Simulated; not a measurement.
**How far PBE and PBEsol part for BAs, H interstitial at the tetrahedral site**

Take a 24-atom supercell of BAs in the zinc blende structure (space group F-43m, No. 216; a = 4.8093 Å) at its relaxed geometry as the base.

(Cell as relaxed with PBE.)

Levels (PAW): PBE (420 eV, no spin-orbit coupling); PBEsol (420 eV, no spin-orbit coupling).

Each level relaxes its own structure.

The change: a neutral H interstitial (started at the tetrahedral site among four As atoms, 2.08 Å away with PBE and 2.06 Å with PBEsol; no other site is compared), atoms relaxed at fixed cell, starting from a slightly rattled geometry.

```json
[
 {"quantity": "largest displacement of a host atom from its site in the perfect cell", "PBE": "0.02 Å", "PBEsol": "0.02 Å"},
 {"quantity": "total moment of the cell", "PBE": "1.0 μB", "PBEsol": "1.0 μB"},
 {"quantity": "pressure", "PBE": "1.1 GPa", "PBEsol": "1.2 GPa"},
 {"quantity": "gap of the supercell", "PBE": "zero", "PBEsol": "zero"}
]
```

The two agree on the largest displacement of a host atom from its site in the perfect cell, total moment of the cell and gap of the supercell. Neither level is exact; PBEsol is the comparison here, not a measurement.

The cell is small, so the values are those of an ordered compound at a high defect concentration; dilute-limit values will differ. The mesh was chosen for an insulator and is coarse for the gapless case.
